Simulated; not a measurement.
Reference: AlP (F-43m), r2SCAN with spin-orbit coupling, rigid bands (plane waves, PAW); axes and stresses refer to this cell.

```
CELL_PARAMETERS angstrom
      0.00000     2.73920     2.73920
      2.73920     0.00000     2.73920
      2.73920     2.73920     0.00000
ATOMIC_POSITIONS crystal
  Al 0.00000 0.00000 0.00000
  P  0.75000 0.75000 0.75000
```

The Seebeck coefficient, p-type 1e19 cm⁻³ is 397 μV/K and the hole conductivity mass is 0.69 mₑ. The band gap is 1.91 eV.

| Change | Seebeck coefficient, p-type 1e19 cm⁻³ | hole conductivity mass | band gap |
|---|---|---|---|
| hydrostatic pressure -2 GPa | 397 μV/K | 0.70 mₑ | ? |
| hydrostatic pressure 2 GPa | 397 μV/K | 0.68 mₑ | ? |
| uniaxial stress along [110] of -1 GPa (compression positive) | 383 μV/K | 0.67 mₑ | 1.86 eV |
| uniaxial stress along [110] of 1 GPa (compression positive) | 371 μV/K | ? | 1.85 eV |

**Question.** Complete the blanks.

**Answer.** 
- hydrostatic pressure -2 GPa, band gap: 1.95 eV
- hydrostatic pressure 2 GPa, band gap: 1.87 eV
- uniaxial stress along [110] of 1 GPa (compression positive), hole conductivity mass: 0.61 mₑ

Masses are for dilute carriers at 300 K, harmonic means over directions unless an axis is named. Seebeck coefficients are for the stated density at 300 K, with one relaxation time for all states and whether or not that doping can be reached. Stresses and pressures are the targets of the relaxation.  The structure type is held under load, also where the real crystal would transform.
